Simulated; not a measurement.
A structure of (CdS)14/(CdSe)6 wurtzite (0001) superlattice on CdSe off equilibrium:

```yaml
crystal:
  lattice:
    - [4.38280, 0.00000, 0.00000]
    - [-2.19140, 3.79562, 0.00000]
    - [0.00000, 0.00000, 67.88141]
  atoms:
    - { symbol: Cd, position: [0.33333, 0.66667, 0.00000] }
    - { symbol: S, position: [0.33333, 0.66667, 0.03673] }
    - { symbol: Cd, position: [0.66667, 0.33333, 0.04884] }
    - { symbol: S, position: [0.66667, 0.33333, 0.08557] }
    - { symbol: Cd, position: [0.33333, 0.66667, 0.09768] }
    - { symbol: S, position: [0.33333, 0.66667, 0.13441] }
    - { symbol: Cd, position: [0.66667, 0.33333, 0.14653] }
    - { symbol: S, position: [0.66667, 0.33333, 0.18326] }
    - { symbol: Cd, position: [0.33333, 0.66667, 0.19537] }
    - { symbol: S, position: [0.33333, 0.66667, 0.23210] }
    - { symbol: Cd, position: [0.66667, 0.33333, 0.24421] }
    - { symbol: S, position: [0.66667, 0.33333, 0.28094] }
    - { symbol: Cd, position: [0.33333, 0.66667, 0.29305] }
    - { symbol: S, position: [0.33333, 0.66667, 0.32978] }
    - { symbol: Cd, position: [0.66667, 0.33333, 0.34190] }
    - { symbol: S, position: [0.66667, 0.33333, 0.37863] }
    - { symbol: Cd, position: [0.33333, 0.66667, 0.39074] }
    - { symbol: S, position: [0.33333, 0.66667, 0.42747] }
    - { symbol: Cd, position: [0.66667, 0.33333, 0.43958] }
    - { symbol: S, position: [0.66667, 0.33333, 0.47631] }
    - { symbol: Cd, position: [0.33333, 0.66667, 0.48842] }
    - { symbol: S, position: [0.33333, 0.66667, 0.52515] }
    - { symbol: Cd, position: [0.66667, 0.33333, 0.53727] }
    - { symbol: S, position: [0.66667, 0.33333, 0.57399] }
    - { symbol: Cd, position: [0.33333, 0.66667, 0.58611] }
    - { symbol: S, position: [0.33333, 0.66667, 0.62284] }
    - { symbol: Cd, position: [0.66667, 0.33333, 0.63495] }
    - { symbol: S, position: [0.66667, 0.33333, 0.67168] }
    - { symbol: Cd, position: [0.33333, 0.66667, 0.68379] }
    - { symbol: Se, position: [0.33333, 0.66667, 0.72342] }
    - { symbol: Cd, position: [0.66667, 0.33333, 0.73649] }
    - { symbol: Se, position: [0.66667, 0.33333, 0.77613] }
    - { symbol: Cd, position: [0.33333, 0.66667, 0.78919] }
    - { symbol: Se, position: [0.33333, 0.66667, 0.82883] }
    - { symbol: Cd, position: [0.66667, 0.33333, 0.84190] }
    - { symbol: Se, position: [0.66667, 0.33333, 0.88153] }
    - { symbol: Cd, position: [0.33333, 0.66667, 0.89460] }
    - { symbol: Se, position: [0.33333, 0.66667, 0.93423] }
    - { symbol: Cd, position: [0.66667, 0.33333, 0.94730] }
    - { symbol: Se, position: [0.66667, 0.33333, 0.98693] }
```

Method: PBE (plane waves to 420 eV, PAW). No spin–orbit coupling. Its k-point mesh 6×6×1, Fermi–Dirac width 0.01 eV.

Question: What forces act on the atoms (eV/Å, in the order given), and what is the pressure?

Answer: 
| atom | Fx | Fy | Fz |
|---|---|---|---|
| Cd1 | 0.000 | 0.000 | -0.274 |
| S2 | 0.000 | 0.000 | 0.541 |
| Cd3 | 0.000 | 0.000 | -0.485 |
| S4 | 0.000 | 0.000 | 0.501 |
| Cd5 | 0.000 | 0.000 | -0.501 |
| S6 | 0.000 | 0.000 | 0.500 |
| Cd7 | 0.000 | 0.000 | -0.499 |
| S8 | 0.000 | 0.000 | 0.499 |
| Cd9 | 0.000 | 0.000 | -0.499 |
| S10 | 0.000 | 0.000 | 0.499 |
| Cd11 | 0.000 | 0.000 | -0.499 |
| S12 | 0.000 | 0.000 | 0.499 |
| Cd13 | 0.000 | 0.000 | -0.499 |
| S14 | 0.000 | 0.000 | 0.499 |
| Cd15 | 0.000 | 0.000 | -0.499 |
| S16 | 0.000 | 0.000 | 0.499 |
| Cd17 | 0.000 | 0.000 | -0.499 |
| S18 | 0.000 | 0.000 | 0.499 |
| Cd19 | 0.000 | 0.000 | -0.499 |
| S20 | 0.000 | 0.000 | 0.499 |
| Cd21 | 0.000 | 0.000 | -0.500 |
| S22 | 0.000 | 0.000 | 0.500 |
| Cd23 | 0.000 | 0.000 | -0.501 |
| S24 | 0.000 | 0.000 | 0.502 |
| Cd25 | 0.000 | 0.000 | -0.504 |
| S26 | 0.000 | 0.000 | 0.505 |
| Cd27 | 0.000 | 0.000 | -0.509 |
| S28 | 0.000 | 0.000 | 0.547 |
| Cd29 | 0.000 | 0.000 | -0.104 |
| Se30 | 0.000 | 0.000 | -0.157 |
| Cd31 | 0.000 | 0.000 | 0.116 |
| Se32 | 0.000 | 0.000 | -0.128 |
| Cd33 | 0.000 | 0.000 | 0.126 |
| Se34 | 0.000 | 0.000 | -0.126 |
| Cd35 | 0.000 | 0.000 | 0.126 |
| Se36 | 0.000 | 0.000 | -0.127 |
| Cd37 | 0.000 | 0.000 | 0.129 |
| Se38 | 0.000 | 0.000 | -0.130 |
| Cd39 | 0.000 | 0.000 | 0.137 |
| Se40 | 0.000 | 0.000 | -0.188 |

Pressure: -1.52 GPa.
